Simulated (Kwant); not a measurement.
Model system: In0.53Ga0.47As/InP stack with 1 barrier. One parabolic valley. Leads of mass 0.041 mₑ with the band edge at 0; grid 0.1 nm; bias 0.075 V, dropping linearly over the stack.

| layer | thickness (nm) | band offset (eV) | mass (mₑ) |
|---|---|---|---|
| 1 | 1.9 | 0.25 | 0.08 |

Constants are typed, rounded textbook-type inputs, not results; the design itself was drawn at random and stands for no fabricated device.

Computed with Kwant: one-band effective-mass tight-binding model in one dimension, coherent, no space charge.

Sweep values stay those of the base run.

The mass in the first barrier was swept, all else fixed.

| mass in the first barrier (mₑ) | mean transmission over the sweep | transmission at E = 0.3750 eV | transmission at E = 0.2804 eV | transmission at E = 0.1858 eV |
|---|---|---|---|---|
| 0.048 | 0.67 | 0.84 | 0.79 | 0.72 |
| 0.064 | 0.56 | 0.72 | 0.67 | 0.60 |
| 0.08 | 0.47 | 0.61 | 0.56 | 0.50 |
| 0.1 | 0.38 | 0.51 | 0.45 | 0.39 |

From the first row to the last the mean transmission over the sweep goes from 0.67 to 0.38. From the first row to the last the transmission at E = 0.3750 eV goes from 0.84 to 0.51.
